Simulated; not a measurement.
An input (PBE, spin-orbit coupling left out):

Input:
```yaml
crystal:
  lattice:
    - [3.0538203758, 0, 0]
    - [0, 3.0538203758, 0]
    - [1.5269101879, -1.5269101879, 2.2772040256]
  atoms:
    - { symbol: C, position: [0, 0, 0] }
    - { symbol: Ta, position: [0.5, 0.5, 0] }
basis: { ecutwfc: 420, ecutrho_ratio: 4, xc_grid: 2, fft_grid_basis: typed }
kpoints: { mp_grid: { grid: [22, 22, 22] } }
hamiltonian:
  xc: pbe
  dispersion: none
  pseudopotentials: { kind: paw }
scf: { occupations: { method: fermi_dirac, width: 0.1 } }
relax: { f_tol: 0.005, max_steps: 50, cell: { stress_tol: 0.01, fix: [a, b, gamma] } }
output: { forces: true, stress: true }
checkpoint: { write: state.ck, write_every: 1000 }
```

Problem. Which set-up lines will the program print for symmetry, k-points, plane waves at Γ and bands?

Solution. Space group I4/mmm (ITA 139) with 16 operations, k-points 834 of 10648, 411 plane waves at Γ, 13 bands.

Problem. And the final pressure?

Solution. 23.36 GPa (compression positive).

No symmetry-breaking start was tried, so stability is untested.
